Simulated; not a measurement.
## Step by step: formation energy of WC (rock salt, Fm-3m) from the elements

Subject: the formation energy of WC (rock salt, Fm-3m) from the elements. Reaction: C (graphite) + W (bcc) → WC (rock salt). Negative: the products are lower in energy. The value is per atom of the solid.

WC (rock salt, Fm-3m), 2 atoms in the cell; this is a cell whose start was taken from, or built on, an entry of a structure database, and that this text hasn't matched to a measured one; spin state with PBE: run without spin. Conventional cell: a = 4.3515 Å, b = 4.3515 Å, c = 4.3515 Å, α = 90.00°, β = 90.00°, γ = 90.00°.

The program with PAW potentials; structures come from PBE+D3(BJ) relaxations, nuclei static, no net charge. The program runs with its default PAW set. Other levels take these structures. The lattices are those relaxed with PBE+D3(BJ), so at other levels the solids can be strained. The runs are scalar-relativistic, without spin-orbit coupling.

Total energies of the cells in eV, at zero smearing width. They compare only within one column; the weights balance every element.

```csv
cell,atoms,weight,r2SCAN+D4
WC (rock salt),2,+4,-10648.66120
C (graphite),4,−1,-1006.96431
W (bcc),1,−4,-10397.51795
```

r2SCAN+D4: 4 × (-10648.66120) − (-1006.96431) − 4 × (-10397.51795) = 2.391 eV; dividing by 8 atoms gives 0.30 eV/atom.

What follows from the r2SCAN+D4 value: A formula unit of WC has 2 atoms, so it forms with 0.2989 × 2 = 0.598 eV, or 57.7 kJ/mol at 96.485 kJ/mol per eV.
